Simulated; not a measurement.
Given:

```xyz
3
Lattice="4.6342 0.0000 0.0000 2.3171 4.0134 0.0000 0.0000 0.0000 4.8087" Properties=species:S:1:pos:R:3 pbc="T T T"
Ba     0.0000     0.0000     0.0000
Sb     4.6342     2.6756     2.4043
Pt     2.3171     1.3378     2.4043
```

No spin polarisation.

Computed with plane-wave PAW DFT at the r2SCAN+rVV10 level (unnamed code 500 eV), spin-orbit coupling left out. Settings: 15×15×12 k-points, 0.1 eV Fermi–Dirac smearing.

Question: Predict the band gap.

Answer: Zero.

Question: What is the computed mean in-plane stress (compression positive)?

Answer: -2.7 GPa.

Question: Predict the space group.

Answer: P-6m2 (No. 187).

The cells carry an imposed strain or load. No phonon test of stability was made. All final runs are without spin polarisation. The cell was made from BaPtSb (space group P-6m2, No. 187; a cell from a computed database, its experimental status unchecked) by this change: biaxial strain +1.68 %, plane normal [001], relaxed out of plane. BaPtSb has a high density of states at the Fermi level and may be magnetic at this level.
